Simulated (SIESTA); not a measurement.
Worked example: self-consistent single point of CaBr2 (P1, 6 atoms in the cell) in SIESTA.

Method: LDA PW92, numerical atomic orbitals TZP, PseudoDojo LDA standard norm-conserving potentials (rewritten from UPF to PSML) (SIESTA).

The change in words: 1 x 1 x 1 supercell, one Br atom moved by 0.02 angstrom along z; ElectronicTemperature: 10 K → 580.23 K. Reference geometry:
```
CELL_PARAMETERS angstrom
      6.68825     0.00000     0.00000
      0.00000     6.94006     0.00000
      0.00000     0.00000     4.38760
ATOMIC_POSITIONS crystal
  Ca 0.00000 0.00000 0.00000
  Ca 0.50000 0.50000 0.50000
  Br 0.27545 0.32747 0.00000
  Br 0.72455 0.67253 0.00000
  Br 0.77545 0.17253 0.50000
  Br 0.22455 0.82747 0.50000
```

Reference input (self-consistent single point, DFT, LDA PW92, numerical atomic orbitals TZP, PseudoDojo LDA standard norm-conserving potentials (rewritten from UPF to PSML)): XC.functional = LDA; XC.authors = PW92; potentials = PseudoDojo LDA standard; PAO.BasisSize = TZP; PAO.EnergyShift = 0.01 Ry; MeshCutoff = 300 Ry; kgrid.MonkhorstPack = 4 4 6; OccupationFunction = FD; ElectronicTemperature = 10 K; MaxSCFIterations = 150; SCF.Mixer.Method = Pulay; SCF.Mixer.Weight = 0.2. This run's input differs from it in these lines:

```diff
@@ -21,3 +21,3 @@
      3.481399137    4.294706473    0.000000000  2
-     9.157552168    8.820102436    0.000000000  2
+     9.157552168    8.820102436    0.037792021  2
      9.800874789    2.262697981    4.145680227  2
@@ -37,3 +37,3 @@
 OccupationFunction           FD
-ElectronicTemperature        10 K
+ElectronicTemperature        580.23 K
```

Output (repeated stretches shortened):

```
        iscf     Eharris(eV)        E_KS(eV)     FreeEng(eV)     dDmax    Ef(eV) dHmax(eV)
   scf:    1    -3831.624781    -3828.263259    -3828.263259  1.501330 -4.153907  3.700227
   scf:    2    -3828.546636    -3828.409521    -3828.409521  0.028448 -4.712177  2.713410
   scf:    3    -3828.643770    -3828.546698    -3828.546698  0.065563 -4.562178  0.436791
   scf:    4    -3828.555881    -3828.552209    -3828.552209  0.019933 -3.413896  0.041970
   scf:    5    -3828.552332    -3828.552277    -3828.552277  0.001538 -3.388122  0.005406
   scf:    6    -3828.552296    -3828.552287    -3828.552287  0.000887 -3.392505  0.007044
   scf:    7    -3828.552293    -3828.552290    -3828.552290  0.000802 -3.388225  0.000776
   scf:    8    -3828.552290    -3828.552290    -3828.552290  0.000019 -3.388223  0.000902
SCF Convergence by DM+H criterion
max |DM_out - DM_in|         :     0.0000193900
max |H_out - H_in|      (eV) :     0.0009016624
SCF cycle converged after 8 iterations

Using DM_out to compute the final energy and forces

siesta: E_KS(eV) =            -3828.5523

siesta: E_KS - E_eggbox =     -3828.5523

siesta: Atomic forces (eV/Ang):
     1   -0.000121   -0.000143    0.001371
     2   -0.001529   -0.001226    0.060343
     3   -0.004760    0.086575   -0.000190
     4    0.006311   -0.085420   -0.067300
     5   -0.004763   -0.086557    0.002882
     6    0.004766    0.086593    0.002973
   Tot   -0.000096   -0.000178    0.000079
   Max    0.086593
   Res    0.045997    sqrt( Sum f_i^2 / 3N )
   Max    0.086593    constrained

   [... lines left out ...]
siesta: FreeEng =     -3828.552290
   [... lines left out ...]
siesta:     0.016515   -0.000008    0.000415
siesta:    -0.000008    0.014104    0.000316
siesta:     0.000415    0.000316    0.011005

siesta: Cell volume =        203.658341 Ang**3

siesta: Pressure (static):
siesta:                Solid            Molecule  Units
siesta:          -0.00015111         -0.00015702  Ry/Bohr**3
siesta:          -0.01387468         -0.01441673  eV/Ang**3
siesta:         -22.22969177        -23.09815098  kBar
```

The run converged in 8 iterations. Against the reference run the free energy is nearly the same (within 1 meV/atom), the pressure stays at -2.22 GPa, the largest force goes from 0.087 to 0.109 eV/Å and the gap on the mesh stays at 3.853 eV.

The starting cell comes from a database of computed structures (which also holds hypothetical and non-ambient phases and stackings), without a prior relaxation at this level. Its lattice was rescaled by up to half a per cent. For this run, on top of that: 1 x 1 x 1 supercell, one Br atom moved by 0.02 angstrom along z. Values carry the incompleteness of an atom-centred basis. The basis of the alkali or alkaline-earth atoms may lack their empty d shell, which can raise the gap.
